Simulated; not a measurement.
**How the band gap of Tl2Se (model structure, started from the fluorite type, Fm-3m, No. 225, 3 atoms in the cell) moves with the method**

No measured value is used here.

```
level (code)              value (eV)
-------------------  ---------------
LDA                    0.03
PBE+SOC     0.12 (indirect)
PBEsol+SOC  0.09 (indirect)
r²SCAN+SOC  0.26 (indirect)
HSE06                  0.69
```

Computed values are for a static lattice. Levels without +SOC have no spin–orbit coupling; where heavier elements are present it shifts gaps, mostly down, and can invert bands. All gaps are read on the k mesh of the run alone and can be too large. HSE06 was run on a 6×6×6 mesh, the other levels on 14×14×14, and a hybrid on a coarse mesh can open a false gap or widen a small one. Values are at the PBEsol cell. Cutoffs and k meshes differ between the levels. The program's density-functional and Hartree–Fock values are scalar-relativistic unless marked +SOC, with PAW data made under PBE.

A model structure was made by putting elements into a prototype or built by hand; it is no filed structure, need not be a known phase, and can be a saddle point held by its symmetry.

The program is a quantum-chemistry and plane-wave code.
